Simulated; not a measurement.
Structure of molten B₂₆Li₆O₄₂ (periodic cell): The frame is taken from the liquid, at a set temperature of 1700 K (mean kinetic temperature of the stretch 1788 K), run with the CHGNet potential and a short-range wall. O atoms were pushed apart under 1.9 Å during the dynamics, to hinder bonds among them. The volume is set by the preparation, not predicted. It is a model cell: composition and starting density were chosen by hand, and all elements were melted together. The stretch lasted under a few ps.

```
CELL_PARAMETERS angstrom
      9.54719     0.00000     0.00000
      0.00000     9.54719     0.00000
      0.00000     0.00000     9.54719
ATOMIC_POSITIONS crystal
  B  0.69482 0.00903 0.60299
  B  0.71493 0.96649 0.07769
  B  0.49409 0.39412 0.50896
  B  0.21465 0.08920 0.65985
  B  0.03414 0.74706 0.42997
  B  0.66893 0.34716 0.99308
  B  0.31172 0.07079 0.90885
  B  0.36137 0.87906 0.31069
  B  0.83753 0.61754 0.33048
  B  0.28189 0.10460 0.17248
  B  0.70386 0.26508 0.58335
  B  0.72296 0.72642 0.14445
  B  0.53948 0.83201 0.50699
  B  0.13572 0.66185 0.65730
  B  0.94634 0.96702 0.27325
  B  0.87484 0.20714 0.98294
  B  0.72187 0.63944 0.87634
  B  0.81249 0.39068 0.16464
  B  0.29593 0.23679 0.42903
  B  0.98592 0.58400 0.80051
  B  0.52058 0.09022 0.04554
  B  0.25830 0.59025 0.01713
  B  0.93115 0.11447 0.64571
  B  0.51351 0.54657 0.90934
  B  0.42913 0.64147 0.37749
  B  0.25015 0.42574 0.57852
  Li 0.97402 0.44669 0.01126
  Li 0.96030 0.30112 0.36456
  Li 0.54255 0.13665 0.36326
  Li 0.01941 0.92471 0.97172
  Li 0.47386 0.35260 0.27638
  Li 0.12096 0.05148 0.40026
  O  0.93462 0.10004 0.30659
  O  0.67067 0.38124 0.13471
  O  0.30572 0.15728 0.56969
  O  0.07580 0.69833 0.78830
  O  0.34425 0.72768 0.31502
  O  0.49461 0.70092 0.51850
  O  0.50130 0.91375 0.39366
  O  0.99860 0.45172 0.79726
  O  0.74970 0.26395 0.90009
  O  0.82072 0.01904 0.68212
  O  0.38229 0.57378 0.98086
  O  0.29866 0.95690 0.21824
  O  0.67022 0.08905 0.05127
  O  0.64929 0.38049 0.55301
  O  0.93577 0.64603 0.42897
  O  0.12929 0.76688 0.53717
  O  0.39745 0.41846 0.61999
  O  0.25079 0.02386 0.77550
  O  0.23668 0.12385 0.02110
  O  0.43385 0.26763 0.42286
  O  0.23667 0.17638 0.29206
  O  0.57719 0.64403 0.85180
  O  0.82944 0.66019 0.78730
  O  0.02648 0.85710 0.33851
  O  0.64737 0.83911 0.61121
  O  0.18925 0.54100 0.63148
  O  0.87216 0.93444 0.12200
  O  0.77664 0.64431 0.03134
  O  0.72661 0.66897 0.26493
  O  0.06526 0.06760 0.61776
  O  0.87821 0.50402 0.25804
  O  0.96483 0.10974 0.95392
  O  0.62993 0.86311 0.13200
  O  0.86460 0.22893 0.56410
  O  0.45739 0.01903 0.93042
  O  0.46564 0.50382 0.35018
  O  0.20289 0.34120 0.47716
  O  0.14470 0.59983 0.10628
  O  0.46586 0.14140 0.16204
  O  0.89708 0.30028 0.08438
  O  0.55663 0.42141 0.92840
  O  0.62146 0.12285 0.56630
```

All values below come from PBE, scalar-relativistic without spin-orbit coupling (plane waves to 420 eV, PAW). Sampling: the zone centre alone; Fermi-Dirac width 0.1 eV; no spin polarisation.

Q: What static pressure (without the ions' kinetic part) does the frame have on this sampling and cutoff?

A: -1.44 GPa

Q: Give the forces on the atoms.

A: 
```tsv
atom	Fx	Fy	Fz
B1	1.76	-4.17	3.70
B2	4.24	-4.23	4.29
B3	-1.83	-0.83	0.55
B4	-1.31	1.19	-3.11
B5	0.43	1.85	1.54
B6	-1.53	-0.10	-4.31
B7	1.08	-2.39	-0.22
B8	4.07	-2.91	1.12
B9	1.24	-1.16	-0.31
B10	2.79	-0.37	-0.08
B11	4.22	-6.82	-0.79
B12	-1.47	2.81	-5.18
B13	1.77	-1.50	1.43
B14	-0.78	3.92	-1.24
B15	-2.09	-0.19	-2.70
B16	-0.48	-2.38	-4.17
B17	3.05	2.36	0.58
B18	0.52	1.65	0.76
B19	-1.77	-1.53	1.39
B20	-3.48	1.46	-0.05
B21	0.37	-1.64	-0.98
B22	-6.15	0.51	5.41
B23	-2.86	-0.70	-2.31
B24	-4.94	-1.56	2.62
B25	3.04	-1.30	4.83
B26	3.04	0.84	0.07
Li27	1.86	1.50	-1.12
Li28	0.45	-0.55	0.61
Li29	0.43	-1.99	0.00
Li30	-0.52	0.45	-0.09
Li31	0.26	-0.49	-3.30
Li32	-0.47	-0.11	0.40
O33	0.99	-0.83	1.02
O34	1.33	-0.27	1.17
O35	-2.06	-3.80	1.12
O36	1.38	0.01	-1.57
O37	-1.74	2.93	-2.18
O38	-2.77	-3.48	-3.34
O39	-2.75	1.78	-1.14
O40	-0.17	-0.54	1.62
O41	-0.08	1.68	2.25
O42	0.56	-0.01	-0.81
O43	1.48	0.13	-1.55
O44	-1.17	0.02	-0.77
O45	-1.44	1.90	-1.03
O46	-3.62	3.34	-1.65
O47	-1.08	0.09	0.71
O48	-0.25	-2.12	1.65
O49	0.21	0.59	-1.38
O50	1.43	0.65	4.52
O51	0.76	-0.55	1.07
O52	4.24	2.36	-0.21
O53	-0.54	1.20	0.60
O54	3.90	4.62	-2.17
O55	-0.01	-2.04	0.74
O56	-0.68	2.26	-1.71
O57	-0.09	7.21	-2.40
O58	0.41	-1.61	-0.45
O59	-0.97	-1.09	1.40
O60	-2.19	0.78	-1.21
O61	-1.63	1.77	4.88
O62	0.62	1.27	0.47
O63	0.53	-8.07	-2.84
O64	-1.03	0.66	-1.10
O65	1.88	-3.14	-1.35
O66	-1.42	1.33	1.67
O67	-1.92	2.74	0.70
O68	-0.15	2.54	2.45
O69	-2.42	2.09	-0.92
O70	3.86	-0.73	-4.62
O71	-2.03	1.13	0.45
O72	0.83	4.11	6.00
O73	1.98	-4.82	0.86
O74	0.91	2.31	-0.27
```
(forces in eV/Å)
